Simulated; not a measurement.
We consider MgCO₃ (R-3c, No. 167), described by r²SCAN+rVV10 (plane waves, PAW).

Settings: plane-wave cutoff 560 eV, 10×10×10 k mesh, Fermi–Dirac smearing 0.01 eV, scalar-relativistic PAW data made under PBE.

Cell (relaxed at this level):

```yaml
crystal:
  lattice:
    - [2.31278, 1.33529, 4.94991]
    - [-2.31278, 1.33529, 4.94991]
    - [0.00000, -2.67057, 4.94991]
  atoms:
    - { symbol: Mg, position: [0.50000, 0.50000, 0.50000] }
    - { symbol: Mg, position: [0.00000, 0.00000, 0.00000] }
    - { symbol: O, position: [0.02766, 0.75000, 0.47234] }
    - { symbol: O, position: [0.97234, 0.25000, 0.52766] }
    - { symbol: O, position: [0.75000, 0.47234, 0.02766] }
    - { symbol: O, position: [0.25000, 0.52766, 0.97234] }
    - { symbol: O, position: [0.47234, 0.02766, 0.75000] }
    - { symbol: O, position: [0.52766, 0.97234, 0.25000] }
    - { symbol: C, position: [0.75000, 0.75000, 0.75000] }
    - { symbol: C, position: [0.25000, 0.25000, 0.25000] }
```

Estimate the band gap, smallest direct gap on the k points sampled and Γ–Γ gap that the calculation returns.


band gap: 5.81 eV (indirect)
smallest direct gap on the k points sampled: 6.39 eV
Γ–Γ gap: 6.49 eV

Computed values are for the static lattice.

It cost roughly 100 core-seconds of CPU time.
